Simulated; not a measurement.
SiC-ML on MoTe2 (MoTe2 trigonal-prismatic (1H); SiC-ML a predicted or substrate-bound sheet, here free; layers strained to one cell), space group P3.

```
CELL_PARAMETERS angstrom
      6.06843     0.00000     0.00000
     -3.03422     5.25542     0.00000
      0.00000     0.00000    25.07000
ATOMIC_POSITIONS crystal
  Te 0.33336 0.99986 0.35715
  Te 0.66649 0.66664 0.35715
  Te 0.00014 0.33351 0.35715
  Mo 0.33333 0.33318 0.42959
  Mo 0.66682 0.00016 0.42959
  Mo 0.99984 0.66667 0.42959
  Te 0.33362 0.99937 0.50203
  Te 0.66575 0.66638 0.50203
  Te 0.00063 0.33425 0.50203
  Si 0.00000 0.00000 0.64318
  Si 0.00004 0.49905 0.64219
  Si 0.49901 0.99996 0.64219
  Si 0.50095 0.50099 0.64219
  C  0.83207 0.16541 0.64361
  C  0.83459 0.66666 0.64361
  C  0.33334 0.16793 0.64361
  C  0.33333 0.66667 0.64189
```

The numbers are results of PBE+D3(BJ) (plane waves to 420 eV, PAW), not measurements. No spin–orbit coupling; the runs are not spin-polarised; with elements this heavy it can move edges by tenths of an eV. Its k-point mesh 6×6×1, Fermi–Dirac width 0.01 eV. A dipole correction is on.

Q: List the levels next to the gap at Γ of this cell's own (folded) zone, from the top of the valence band (the table ends after a fixed count of bands, which can cut a degenerate set).

A: 
```tsv
band	E − E_v (eV)
v4	-0.844
v3	-0.550
v2	-0.043
v1	0.000
c1	1.164
c2	1.164
c3	1.543
c4	1.805
```
